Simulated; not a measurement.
Start from ZnIn₂O₄ (space group I-4, No. 82; a = 4.695 Å, c = 10.027 Å; a hypothetical phase, not in the database extracts checked). Axes: x, y, z lie along a, b, c of the conventional cell.

One thing is altered: uniaxial stress, 0.5 GPa compression along x, with the cell and atoms free to relax against it.

Levels (PAW): PBEsol (420 eV, no spin-orbit coupling); r2SCAN (500 eV, spin-orbit coupling left out).

The geometry is relaxed with PBEsol. Under this load the cell collapses into another, denser structure (space group C2, 12.6 Å³ per atom against 15.8 Å³ before), and all values below belong to that structure.

- PBEsol band gap = 0.26 eV
- PBEsol width of the top valence band = 0.66 eV
- PBEsol gap character = direct at Γ

Q: Predict the band gap, width of the top valence band and gap character from r2SCAN.

A: The band gap grows by 0.49 eV to 0.75 eV; the width of the top valence band goes up by 0.03 eV to 0.69 eV; the gap character stays direct at Γ.

Single points use the geometry relaxed with PBEsol. Load acts through the strain it causes; cell and atoms are relaxed under it. Stability under load was not tested beyond the relaxation. The zero or small gap of ZnIn2O4 under uniaxial stress, 0.5 GPa compression along x can change with the level of theory. k-point labels follow each cell's own Brillouin zone.
